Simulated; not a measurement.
**A computed series for TaSi2: element substitutions**

The parent structure is TaSi₂ (space group P6_222, No. 180; a = 4.776 Å, c = 6.563 Å).

Each row replaces one element on all its sites; cell and atoms are relaxed.

Calculations: r2SCAN, no SOC.

| variant | shortest interatomic distance | density | c/a ratio |
|---|---|---|---|
| base | 2.550 Å | 9.11 g/cm³ | 1.374 |
| Ta → Lu | 2.477 Å | 6.91 g/cm³ | 1.362 |
| Si → Ni | 2.497 Å | 12.77 g/cm³ | 1.485 |
| Ta → Be | 2.500 Å | 2.99 g/cm³ | 1.540 |

Stability against distortions was not tested. As relaxed here, LuSi2, TaNi2 and BeSi2 are hypothetical phases, not in the database extracts checked. Starting moments died away, wholly or in part, for Si → Ni; another magnetic solution may exist. All final runs are without spin polarisation. An odd electron count without spin: LuSi2, TaSi2 and TaNi2.
